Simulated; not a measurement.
Here is the system:

End structure of Cl on the 1x1 (100) surface of rock-salt HfC (cut with top plane C + Hf), one in a 1x1 cell, started at the site 'bridge C-Hf (span 2.3 Å)':

```xyz
9
Lattice="3.2889 0.0000 0.0000 0.0000 3.2889 0.0000 0.0000 0.0000 26.0000" Properties=species:S:1:pos:R:3 pbc="T T T"
C      0.0000     0.0000     9.5041
Hf     1.6445     1.6445     9.6000
C      1.6445     1.6445    11.8315
Hf     0.0000     0.0000    11.8581
C     -0.0032    -0.0032    14.1338
Hf     1.6421     1.6421    14.1959
C      1.6452     1.6452    16.4224
Hf     0.0015     0.0015    16.6543
Cl    -0.0059    -0.0059    19.0109
```

Slab: 9 atoms, 7.0 Å thick at the start under the adsorbate (thin: gaps and levels are the slab's own); k 8x8x1, smearing 0.1 eV, dipole-corrected; 4 atoms held, the rest relaxed; symmetry of the start imposed; no spin, no spin-orbit, no U, no dispersion correction. At the end it is bonded to Hf. In PBE this state lies 0.08 eV over the lowest of the starts that converged ('hollow C-C-Hf-Hf').

A negative adsorption energy means that the adsorbate is more stable on the surface than in its reference.

**Question.** What change of the step from the bottom to the top vacuum level, against the clean slab does the program with PBE give?

**Answer.** 3.32 eV

**Question.** Predict the work function of the top face from PBE.

**Answer.** 7.40 eV

**Question.** What is the computed adsorption energy against ½ Cl2(g) (PBE)?

**Answer.** -0.86 eV

**Question.** Estimate the change of the work function that PBE returns for this input.

**Answer.** 3.42 eV
